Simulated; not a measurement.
Worked example: self-consistent single point of CoPd3 (P4mm, 4 atoms in the cell) in the unnamed code.

Method: PBEsol, default PAW files made with PBE (plane waves; the unnamed code).

```xyz
4
Lattice="3.8388 0.0000 0.0000 0.0000 3.8388 0.0000 0.0000 0.0000 3.8388" Properties=species:S:1:pos:R:3 pbc="T T T"
Co     0.0000     0.0000     0.0500
Pd     0.0000     1.9194     1.9194
Pd     1.9194     0.0000     1.9194
Pd     1.9194     1.9194     0.0000
```
Moments meant for the start (each program seeds them in its own way; μB, in the order of the atoms Co Pd Pd Pd): 3.0 1.0 1.0 1.0.

Reference input (self-consistent single point, DFT, PBEsol, plane waves, default PAW files made with PBE): basis.ecutwfc = 30.9 Ry; kpoints.mp_grid.grid = 5 5 5; hamiltonian.xc = pbesol; hamiltonian.pseudopotentials = {kind: paw} (the program's default PAW files); magnetization.spin_polarized = true; scf.occupations.method = fermi_dirac; scf.occupations.width = 0.0073 Ry. This run's input differs from it in these lines:

Unnamed-code input:
```diff
@@ -12,3 +12,3 @@
 basis:
-  ecutwfc: 30.9 Ry
+  ecutwfc: 21.7 Ry
 kpoints:
```

Log, with long lists cut:

```
SCF iter   1: F=—  HF=-25816.037765 eV  |F-HF|=—  |Δ(HF+E_count)|=         —  Δρ=1.63e-1 (↑1.35e-1 ↓1.63e-1)  dr2=4.19e1  dr2_m=4.49e0  M=3.121 μB ∫|m|=3.200 μB  β_m=0.30  ethr=3.10e-3  ⟨swp⟩=6.2  Hψ=5835  notcnv=0  defer=28
Mixer restart at iter 1: flushing history
all-band conjugate gradients solve this SCF's bands
preconditioner: auto → Kerker (q_TF=auto, 2.834 Å⁻¹)
   [... lines left out ...]
SCF iter  12: F=—  HF=-25811.345406 eV  |F-HF|=—  |Δ(HF+E_count)|=   2.60e-8  Δρ=1.18e-5 (↑4.72e-6 ↓1.18e-5)  dr2=8.10e-8  dr2_m=1.16e-8  M=2.949 μB ∫|m|=3.162 μB  β_m=0.99  ethr=6.98e-10  ⟨swp⟩=2.0  Hψ=2511  notcnv=0  defer=110
SCF iter  13: F=-25811.345406 eV  HF=-25811.345406 eV  |F-HF|=6.30e-8  |Δ(HF+E_count)|=   2.05e-9  Δρ=9.42e-6 (↑1.89e-6 ↓9.42e-6)  dr2=7.09e-8  dr2_m=8.29e-9  M=2.949 μB ∫|m|=3.162 μB  ethr=1.14e-10  ⟨swp⟩=7.9  Hψ=6580  notcnv=0
SCF 1 converged in 13 iterations: F = -25811.345406 eV  dr2 = 7.09e-8
Magnetization: 2.9493 μB (36.9747 up, 34.0253 down)
Absolute magnetization: 3.1624 μB (∫|ρ↑−ρ↓|, with the PAW one-centre terms)
Spin contamination: 0.0868 ħ² per cell (⟨S²⟩ above its minimum at these occupations)
Per-site moments (μB) at R_I (Å): [(2.071896669556883, 1.1052246372515953), (0.32373519441996057, 1.1052246372515953), (0.323735194419961, 1.1052246372515953), (0.3222259569998728, 1.1197126654922016)]
Free energy (F): -25811.345406 eV
Internal energy: -25811.140586 eV  (E = F + TS)
E sigma→0 (E₀):  -25811.242996 eV
Entropy (-TS):   -0.204820 eV (-51.205 meV/atom)
Fermi energy:    19.023697 eV
--- Forces (eV/Å), atoms counted from 1 ---
  atom   1  Co    -0.00000000     0.00000000    -0.28998413
  atom   2  Pd    -0.00000000     0.00000000     0.12785402
   [... lines left out ...]
  atom   4  Pd     0.00000000     0.00000000     0.03426591
--- Stress (GPa, compression-positive) ---
       -5.646418       0.000000       0.000000
        0.000000      -5.646418       0.000000
        0.000000       0.000000      -5.597186
  P = ⅓ Tr σ = -5.6300 GPa (-56.300 kbar)
  The stress holds the Pulay correction. Without it, at fixed plane waves, as pw.x and ABINIT print it: P = -41.7030 GPa
```

The run converged in 13 iterations. Against the reference run the free energy goes up by 358 meV/atom, the pressure goes from -5.33 to -5.63 GPa, the largest force goes from 0.232 to 0.290 eV/Å and the size of the net moment hardly changes (0.75 to 0.74 μB/atom).

The starting cell comes from a database of computed structures (which also holds hypothetical and non-ambient phases and stackings), without a prior relaxation at this level. Its lattice was rescaled by up to half a per cent. One atom was moved a little off its site on purpose. The magnetic order is the one reached from the typed start; others were not searched systematically. The unnamed code's pressure includes its estimate of the finite-basis (Pulay) stress. Without the estimate this run gives -41.70 GPa. The cutoff lies below the one recommended for these files.
